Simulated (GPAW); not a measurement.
GPAW run on CuGaSe2 (P1, 8 atoms in the cell): self-consistent single point.

Method of the run: PBE, GPAW PAW datasets PBE (gpaw-data 1.0.1) (plane waves; GPAW).

The change in words: atoms moved at random. Reference geometry:
```
CELL_PARAMETERS angstrom
     -2.82940     2.82940     5.55794
      2.82940    -2.82940     5.55794
      2.82940     2.82940    -5.55794
ATOMIC_POSITIONS crystal
  Ga 0.50000 0.50000 0.00000
  Ga 0.25000 0.75000 0.50000
  Cu 0.00000 0.00000 0.00000
  Cu 0.75000 0.25000 0.50000
  Se 0.87500 0.87500 0.50000
  Se 0.12500 0.62500 0.00000
  Se 0.37500 0.37500 0.50000
  Se 0.62500 0.12500 0.00000
```

Reference input (self-consistent single point, DFT PBE, plane waves, GPAW PAW datasets PBE (gpaw-data 1.0.1)): mode = pw; ecut = 850 eV; xc = PBE; kpts = 3 3 3; mesh shift (steps) = 0 0 0; occupations.name = fermi-dirac; occupations.width = 0.05 eV; nbands = -8; convergence.bands = -6; symmetry.symmorphic = false; symmetry.tolerance = 0.0005; maxiter = 100. This run's input differs from it in these lines:

```diff
@@ -8,10 +8,10 @@
                     [2.829404, 2.829404, -5.557937]],
-              positions=[[0.000000, 0.000000, 5.557937],
-                         [2.829404, 0.000000, 2.778968],
-                         [0.000000, 0.000000, 0.000000],
-                         [0.000000, 2.829404, 2.778968],
-                         [1.414702, 1.414702, 6.947421],
-                         [1.414702, -1.414702, 4.168453],
-                         [1.414702, 1.414702, 1.389484],
-                         [-1.414702, 1.414702, 4.168453]],
+              positions=[[0.011697, -0.049226, 5.598877],
+                         [2.805252, 0.000900, 2.790451],
+                         [0.035082, 0.034918, -0.012944],
+                         [0.026588, 2.855432, 2.808998],
+                         [1.459042, 1.423866, 6.964745],
+                         [1.445554, -1.404776, 4.169075],
+                         [1.370603, 1.420627, 1.364007],
+                         [-1.495009, 1.377068, 4.106476]],
               pbc=True)
```

Output (repeated stretches shortened):

```
     iter     time        total  log10-change:
                         energy   eigst   dens
iter:   1 --:--:--   -32.199781   +0.44
iter:   2 --:--:--   -31.682301   -1.38  -1.18
iter:   3 --:--:--   -31.035015   -1.02  -1.20
iter:   4 --:--:--   -30.973103   -1.54  -1.29
iter:   5 --:--:--   -30.894342   -1.79  -1.45
iter:   6 --:--:--   -31.939546   -0.84  -1.70
iter:   7 --:--:--   -30.877385   -0.86  -1.61
iter:   8 --:--:--   -30.878150   -2.36  -2.37
iter:   9 --:--:--   -30.872159c  -2.67  -2.46
iter:  10 --:--:--   -30.886095c  -2.90  -2.60
iter:  11 --:--:--   -30.867982c  -2.52  -2.55
iter:  12 --:--:--   -30.868619c  -3.74  -3.08
iter:  13 --:--:--   -30.868823c  -4.65  -3.02
   [... 9 lines left out ...]
iter:  23 --:--:--   -30.867484c  -5.55  -3.65
iter:  24 --:--:--   -30.867491c  -5.84  -3.68
iter:  25 --:--:--   -30.867492c  -5.01  -3.72
iter:  26 --:--:--   -30.867492c  -5.51  -3.81
iter:  27 --:--:--   -30.867507c  -5.61  -4.03c
iter:  28 --:--:--   -30.867489c  -5.94  -4.05c
iter:  29 --:--:--   -30.867494c  -7.24  -4.25c
iter:  30 --:--:--   -30.867496c  -6.48  -4.32c
iter:  31 --:--:--   -30.867484c  -6.31  -4.45c
iter:  32 --:--:--   -30.867491c  -6.72  -4.38c
iter:  33 --:--:--   -30.867490c  -8.49c -4.56c
Converged after 33 iterations.

Dipole moment: (1.150137, 1.378684, -4.238285) |e|*Ang

Energy contributions relative to reference atoms: (reference = -460226.375262)

Kinetic:        +45.409028
Potential:      -44.035891
External:        +0.000000
XC:             -32.352179
Entropy (-ST):   -0.004172
Local:           +0.113637
SIC:             +0.000000
--------------------------
Free energy:    -30.869576
Extrapolated:   -30.867490

Showing only first 2 kpts
 Kpt  Band  Eigenvalues  Occupancy
  0    24      5.02619    1.95010
  0    25      5.12726    1.67623
  0    26      5.27957    0.39502
  0    27      7.06303    0.00000

  1    24      4.48153    2.00000
  1    25      4.79525    1.99950
  1    26      6.69641    0.00000
  1    27      6.98303    0.00000

Fermi level: 5.20948

Gap: 0.152 eV
Transition (v -> c):
   [... lines left out ...]
  2 Cu   -0.13007   -0.25973   -0.07903
  3 Cu   -0.12198   -0.11520    0.01824
  4 Se   -0.14261    0.02149   -0.19066
  5 Se   -0.35793   -0.57040    0.13243
  6 Se   -0.12355   -0.15645    0.41000
  7 Se    1.05354    0.67408    0.82408

Stress tensor:
    -0.011778    -0.007353    -0.000128
    -0.007353    -0.013717    -0.002752
    -0.000128    -0.002752    -0.013667
Stress (GPa, Voigt): [-1.8871 -2.1978 -2.1896 -0.4408 -0.0205 -1.178 ]
```

The run converged in 33 iterations. GPAW prints stress with tension positive. Against the reference run the free energy rises by 15.6 meV/atom, the pressure goes from 1.85 to 2.09 GPa, the largest force goes from 0.336 to 1.498 eV/Å and the gap on the mesh goes from 0.158 to 0.152 eV.

The starting cell has typed, rounded lattice constants, without a prior relaxation at this level. Its lattice was rescaled by a random factor within 2.5 % of one. For this run, on top of that: atoms moved at random. Spin polarisation is off. Forces in this geometry exceed 1 eV/Å.

Cost on one core of a shared machine: roughly 5 min.
